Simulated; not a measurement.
Unnamed-code run on Ti6PtAu (Pm-3, 8 atoms in the cell): self-consistent single point

Computed with LDA (PW92), PAW files made with PBE (plane waves; the unnamed code).

Input as run:

Unnamed-code input:
```yaml
crystal:
  lattice:
    - [5.05615000, 0.00000000, 0.00000000]
    - [0.00000000, 5.05615000, 0.00000000]
    - [0.00000000, 0.00000000, 5.05615000]
  atoms:
    - { symbol: Ti, position: [0.00000000, 0.50000000, 0.75355000] }
    - { symbol: Ti, position: [0.00000000, 0.50000000, 0.24645000] }
    - { symbol: Ti, position: [0.75355000, 0.00000000, 0.50000000] }
    - { symbol: Ti, position: [0.24645000, 0.00000000, 0.50000000] }
    - { symbol: Ti, position: [0.50000000, 0.75355000, 0.00000000] }
    - { symbol: Ti, position: [0.50000000, 0.24645000, 0.00000000] }
    - { symbol: Pt, position: [0.00000000, 0.00000000, 0.00000000] }
    - { symbol: Au, position: [0.50000000, 0.50000000, 0.50000000] }
basis:
  ecutwfc: 420.0
kpoints:
  mp_grid: { grid: [5, 5, 5] }
hamiltonian:
  xc: lda
  pseudopotentials: { paw: { folder: ./paw }, kind: paw }
scf:
  occupations: { method: gaussian, width: 0.136 }
output:
  forces: true
  eigenvalues: true
  stress: true
```

Output, abridged:

```
WARN dft: RAYON_NUM_THREADS=1 ignored (pool sized by the plan → 1); use --threads N
Pseudopotentials: kind: paw
Pseudopotential: Ti, paw, valence charge 12
Pseudopotential: Pt, paw, valence charge 18
Pseudopotential: Au, paw, valence charge 19
Crystal: 8 atoms, lattice volume = 129.259 Å³
Basis set: ecut = 420 eV, 2517 PW (Γ)
Bands: 66, of which v1, the nominal top of the filled ones, is band 55 counted from 1 (54 counted from 0)
Symmetry: 24 space group operations
Space group: Pm-3 (ITA 200), of the structure as read, at distance tolerance 5.1e-5 Å
k-points: 11 of 125
PAW frozen core: Ti, regenerated for the run's functional, and the local potential with it
PAW frozen core: Pt, regenerated for the run's functional, and the local potential with it
PAW frozen core: Au, regenerated for the run's functional, and the local potential with it
Initial density: superposition of atomic densities (chi_scale 0.1, normalization cell, long waves kept (reshape's long-wave potential 0.00 eV rms))
Initial wavefunctions: pseudopotential atomic-orbital guess
Eigensolver: davidson
Functional: x = slater, c = lda
SCF iter   1: F=—  HF=-39864.988260 eV  |F-HF|=—  |Δ(HF+E_count)|=         —  Δρ=4.22e-1  dr2=5.06e2  ethr=3.10e-3  ⟨swp⟩=4.0  Hψ=2236  notcnv=0
all-band conjugate gradients solve this SCF's bands
preconditioner: auto → Kerker (q_TF=auto, 2.652 Å⁻¹)
SCF iter   2: F=—  HF=-39820.511876 eV  |F-HF|=—  |Δ(HF+E_count)|=    4.45e1  Δρ=6.96e-2  dr2=1.24e1  ethr=3.10e-3  ⟨swp⟩=4.5  Hψ=2064  notcnv=0  defer=41
SCF iter   3: F=—  HF=-39819.256865 eV  |F-HF|=—  |Δ(HF+E_count)|=    1.26e0  Δρ=2.83e-2  dr2=2.10e0  ethr=3.10e-3  ⟨swp⟩=2.2  Hψ=1170  notcnv=0  defer=44
SCF iter   4: F=—  HF=-39819.000200 eV  |F-HF|=—  |Δ(HF+E_count)|=   2.57e-1  Δρ=7.21e-3  dr2=1.37e-1  ethr=1.93e-3  ⟨swp⟩=2.0  Hψ=1009  notcnv=0  defer=44
SCF iter   5: F=—  HF=-39818.967259 eV  |F-HF|=—  |Δ(HF+E_count)|=   3.29e-2  Δρ=2.03e-3  dr2=1.33e-2  ethr=1.26e-4  ⟨swp⟩=2.0  Hψ=1039  notcnv=0  defer=44
SCF iter   6: F=—  HF=-39818.964904 eV  |F-HF|=—  |Δ(HF+E_count)|=   2.36e-3  Δρ=8.81e-4  dr2=2.65e-3  ethr=1.22e-5  ⟨swp⟩=2.0  Hψ=911  notcnv=0  defer=44
SCF iter   7: F=—  HF=-39818.964487 eV  |F-HF|=—  |Δ(HF+E_count)|=   4.16e-4  Δρ=4.03e-4  dr2=5.68e-4  ethr=2.43e-6  ⟨swp⟩=2.0  Hψ=779  notcnv=0  defer=44
SCF iter   8: F=—  HF=-39818.964382 eV  |F-HF|=—  |Δ(HF+E_count)|=   1.05e-4  Δρ=1.09e-4  dr2=5.01e-5  ethr=5.21e-7  ⟨swp⟩=2.0  Hψ=930  notcnv=0  defer=44
SCF iter   9: F=—  HF=-39818.964382 eV  |F-HF|=—  |Δ(HF+E_count)|=   1.35e-7  Δρ=2.10e-5  dr2=1.63e-6  ethr=4.59e-8  ⟨swp⟩=2.0  Hψ=915  notcnv=0  defer=44
SCF iter  10: F=-39818.964382 eV  HF=-39818.964382 eV  |F-HF|=2.04e-8  |Δ(HF+E_count)|=   2.95e-7  Δρ=4.08e-6  dr2=2.82e-8  ethr=9.17e-11  ⟨swp⟩=12.6  Hψ=3706  notcnv=0
SCF 1 converged in 10 iterations: F = -39818.964382 eV  dr2 = 2.82e-8
SCF converged after 10 iterations
Free energy (F): -39818.964382 eV
Harris-Foulkes:  -39818.964382 eV  (|F-HF|=2.04e-8)
Internal energy: -39818.868642 eV  (E = F + TS)
E sigma→0 (E₀):  -39818.916512 eV
Entropy (-TS):   -0.095740 eV (-11.968 meV/atom)
Fermi energy:    15.797753 eV
--- Per-component energies (eV) ---
  E_band       = -1327.684184
  E_kinetic    = 2860.305095
  E_local      = -8637.477784  (includes V_loc(G=0)·N_el)
  E_nonlocal   = 699.787829
  E_hartree    = 3463.997718
  E_xc         = -1139.904414
  E_vxc        = -1407.852691  (∫ρ·V_xc dr)
  E_paw        = -24614.371162  (= ΣΔE_a)
  E_vpaw       = -1770.455562  (= ΣTr[D̂ρ^β])
  E_aug_tail   = 0.002146  (compensation charges beyond the density's cutoff)
  E_ewald      = -12454.150428
  E_core_change = 2.942358  (= ΣΔE_core)
  E_smearing   = -0.095740  (= −TS)
  E_closure    = 0.000000  (closes the sum)
  Σ components = -39818.964382   (vs F -39818.964382, Δ=0.00e0)
--- Forces (eV/Å), atoms counted from 1 ---
  atom   1  Ti     0.00000000     0.00000000     0.00333303
  atom   2  Ti     0.00000000     0.00000000    -0.00333303
  atom   3  Ti     0.00333303     0.00000000     0.00000000
  atom   4  Ti    -0.00333303     0.00000000     0.00000000
  atom   5  Ti    -0.00000000     0.00333303     0.00000000
  atom   6  Ti     0.00000000    -0.00333303     0.00000000
  atom   7  Pt    -0.00000000     0.00000000     0.00000000
  atom   8  Au     0.00000000    -0.00000000     0.00000000
  max |Σ_I F_I| component: 3.73e-17 eV/Å
--- Stress (GPa, compression-positive) ---
       -8.813282      -0.000000       0.000000
       -0.000000      -8.813282       0.000000
        0.000000       0.000000      -8.813282
  P = ⅓ Tr σ = -8.8133 GPa (-88.133 kbar)
  The stress holds the Pulay correction. Without it, at fixed plane waves, as pw.x and ABINIT print it: P = -8.8427 GPa
--- Band table (eV; the first three rows and the last of 11) ---
  k-point 0: bands = ["-91.0201", "-83.2125", "-42.1744", "-42.1744", "-42.1744", "-40.1795", "-40.1183", "-40.1183", "-39.9433", "-39.9433", "-39.9433", "-37.1986", "-37.1986", "-37.1986", "-17.1681", "-17.1681", "-17.0596", "-16.8868", "-16.8868", [...]
  k-point 1: bands = ["-91.0201", "-83.2125", "-42.1749", "-42.1744", "-42.1743", "-40.1703", "-40.1227", "-40.1056", "-39.9614", "-39.9435", "-39.9432", "-37.1988", "-37.1986", "-37.1979", "-17.1644", "-17.1328", "-17.0026", "-16.8852", "-16.8835", [...]
  k-point 2: bands = ["-91.0201", "-83.2125", "-42.1756", "-42.1744", "-42.1742", "-40.1519", "-40.1346", "-40.0679", "-40.0066", "-39.9437", "-39.9430", "-37.1992", "-37.1986", "-37.1966", "-17.1544", "-17.1395", "-16.8833", "-16.8786", "-16.7895", [...]
  k-point 10: bands = ["-91.0201", "-83.2125", "-42.1753", "-42.1752", "-42.1752", "-40.0832", "-40.0721", "-40.0721", "-40.0098", "-40.0098", "-40.0046", "-37.1971", "-37.1971", "-37.1971", "-16.8502", "-16.8302", "-16.8042", "-16.8042", [...]
```

The run converged in 10 iterations.

The starting cell comes from a database of computed structures (which also holds hypothetical and non-ambient phases and stackings), without a prior relaxation at this level. Spin-orbit coupling is off. Spin polarisation is off. With a pressure of about -9 GPa the cell is away from its equilibrium volume at this level. The unnamed code's pressure includes its estimate of the finite-basis (Pulay) stress.
